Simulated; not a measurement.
Start of a relaxation of zinc blende InN, (001) cell, strained to GaN (InN held in this type, which need not be the stable form; held in plane at the lattice of GaN):

```yaml
crystal:
  lattice:
    - [3.21633, 0.00000, 0.00000]
    - [0.00000, 3.21633, 0.00000]
    - [0.00000, 0.00000, 5.39825]
  atoms:
    - { symbol: In, position: [0.00000, 0.00000, 0.00000] }
    - { symbol: N, position: [0.50000, 0.00000, 0.25000] }
    - { symbol: In, position: [0.50000, 0.50000, 0.50000] }
    - { symbol: N, position: [0.00000, 0.50000, 0.75000] }
```

All values below come from PBE (plane waves to 420 eV, PAW). No spin–orbit coupling. Its k-point mesh 10×10×6, Fermi–Dirac width 0.01 eV.

Held fixed: cell quantities a, b, angles; free forces relaxed under 0.01 eV/Å.

Question: What does it relax into, and how much energy is released?

Answer: The energy falls by 0.086 eV, and the end has space group I-4m2, which the start had and the run cannot lower.

```yaml
crystal:
  lattice:
    - [3.21633, 0.00000, 0.00000]
    - [0.00000, 3.21633, 0.00000]
    - [0.00000, 0.00000, 5.61073]
  atoms:
    - { symbol: In, position: [0.00000, 0.00000, 0.00000] }
    - { symbol: N, position: [0.50000, 0.00000, 0.25000] }
    - { symbol: In, position: [0.50000, 0.50000, 0.50000] }
    - { symbol: N, position: [0.00000, 0.50000, 0.75000] }
```
